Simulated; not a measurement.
# Antifluorite K2Se: band gap by level of theory

No measured value is used here.

| level (code) | value (eV) |
|---|---|
| LDA | [?] |
| PBEsol+SOC | 1.96 (indirect) |
| B3LYP (VWN-RPA form) | 3.37 (indirect) |
| HSE06+SOC | [?] |
| PBE0 | 3.69 (indirect) |
| G0W0@PBEsol+SOC | 3.60 |

### Question
Complete the blanks.

### Answer

- LDA, value (eV): 1.90 (indirect)
- HSE06+SOC, value (eV): 2.91 (indirect)

Computed values are for a static lattice. Spin–orbit coupling is included only where a level's name says +SOC; with heavier elements it mostly lowers gaps and can invert bands.  G0W0@PBEsol+SOC: spin–orbit coupling enters as the shift of the gap found with a semilocal functional. Values are at the measured cell. Cutoffs and k meshes differ between the levels. The program's density-functional and Hartree–Fock values are scalar-relativistic unless marked +SOC, with PAW data made under PBE.
